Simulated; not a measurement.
Worked example: relaxation of the atoms of AlN (P3m1, 4 atoms in the cell).

Level of theory: PBE (plane waves, PAW).

The change in words: one atom moved by 0.15 angstrom; relax: default → atoms; relax.f_tol: default → 0.001 eV/Å. Reference geometry:
```
AlN
1.0
    1.54723    -2.67987     0.00000
    1.54723     2.67987     0.00000
    0.00000     0.00000     4.95510
Al N
2 2
Cartesian
  1.54723  -0.89329   2.47755
  1.54723   0.89329   0.00000
  1.54723  -0.89329   4.37040
  1.54723   0.89329   1.89285
```

Reference input (self-consistent single point, DFT, PBE, plane waves, default PAW files): basis.ecutwfc = 420 eV; kpoints.mp_grid.grid = 9 9 5; hamiltonian.xc = pbe; hamiltonian.pseudopotentials = {kind: paw} (the program's default PAW files); scf.occupations.method = fermi_dirac; scf.occupations.width = 0.05 eV. This run's input differs from it in these lines:

Input:
```diff
@@ -6,6 +6,6 @@
   atoms:
-    - { symbol: Al, position_ang: [1.54722500, -0.89329068, 2.47755000] }
-    - { symbol: Al, position_ang: [1.54722500, 0.89329068, 0.00000000] }
-    - { symbol: N, position_ang: [1.54722500, -0.89329068, 4.37039820] }
-    - { symbol: N, position_ang: [1.54722500, 0.89329068, 1.89284820] }
+    - { symbol: Al, position_ang: [1.54722500, -0.89329245, 2.62755079] }
+    - { symbol: Al, position_ang: [1.54722500, 0.89329245, 0.00000000] }
+    - { symbol: N, position_ang: [1.54722500, -0.89329245, 4.37039820] }
+    - { symbol: N, position_ang: [1.54722500, 0.89329245, 1.89284820] }
 basis:
@@ -23,2 +23,4 @@
     width: 0.05 eV
+relax:
+  f_tol: 0.001
 output:
```

Output (repeated stretches shortened):

```
   [... SCF lines of the steps left out ...]
relax step   1: F+E_penalty+E_count = -1848.17603547 eV  Δ(F+E_penalty+E_count) = +0.000e0 eV  max|allowed force component| = 4.382e0 eV/Å  Δτ_max = 0.0000 Å  (6 SCF iters, dr2 threshold 1.00e-7 eV, accepted)
relax step   2: F+E_penalty+E_count = -1848.38666140 eV  Δ(F+E_penalty+E_count) = -2.106e-1 eV  max|allowed force component| = 2.113e0 eV/Å  Δτ_max = 0.0533 Å  (6 SCF iters, dr2 threshold 1.00e-4 eV, accepted)
   [... lines left out ...]
relax step   5: F+E_penalty+E_count = -1848.47459740 eV  Δ(F+E_penalty+E_count) = -7.503e-11 eV  max|allowed force component| = 6.745e-3 eV/Å  Δτ_max = 0.0000 Å  (6 SCF iters, accepted)
relax step   6: F+E_penalty+E_count = -1848.47459930 eV  Δ(F+E_penalty+E_count) = -1.898e-6 eV  max|allowed force component| = 1.541e-3 eV/Å  Δτ_max = 0.0003 Å  (6 SCF iters, dr2 threshold 2.84e-9 eV, accepted)
relax step   7: F+E_penalty+E_count = -1848.47459943 eV  Δ(F+E_penalty+E_count) = -1.287e-7 eV  max|allowed force component| = 5.971e-6 eV/Å  Δτ_max = 0.0001 Å  (6 SCF iters, accepted)
the relaxation is at rest under the 6 symmetry operations that the run kept from its start: a minimum is not shown …
Free energy (F): -1848.474599 eV
Internal energy: -1848.474599 eV  (E = F + TS)
E sigma→0 (E₀):  -1848.474599 eV
Fermi energy:    9.524627 eV
--- Forces (eV/Å), atoms counted from 1 ---
  atom   1  Al    -0.00000000     0.00000000     0.00000858
  atom   2  Al    -0.00000000    -0.00000000     0.00000627
  atom   3  N      0.00000000    -0.00000000     0.00001745
  atom   4  N     -0.00000000     0.00000000     0.00001666
--- Stress (GPa, compression-positive) ---
        7.486835       0.000000       0.000000
        0.000000       7.486835       0.000000
   [... lines left out ...]
  atoms:
    - { symbol: Al, position: [0.6666666666666666, 0.33333333333333326, 0.5075852638134377] }
    - { symbol: Al, position: [0.33333333333333326, 0.6666666666666666, 0.007585276651435408] }
    - { symbol: N, position: [0.6666666666666666, 0.33333333333333326, 0.8895507240924313] }
    - { symbol: N, position: [0.33333333333333326, 0.6666666666666666, 0.38955073600777] }
```

The run converged. 

Summary of the result:
* **Free energy E − TS (on the zero of these files)**: -1848.4746 eV
* **Top of the valence band (on the code's own zero)**: 7.33 eV
* **Gap on the k-point mesh**: 4.34 eV
* **Pressure**: 7.37 GPa
* **Relaxation steps**: 7

The starting cell has typed, rounded lattice constants, without a prior relaxation at this level. Its lattice was rescaled by up to half a per cent. For this run, on top of that: one atom moved by 0.15 angstrom. The relaxation keeps the symmetry of its start, so its end need not be a minimum. The program's pressure includes its estimate of the finite-basis (Pulay) stress. Without the estimate this run gives 6.87 GPa.
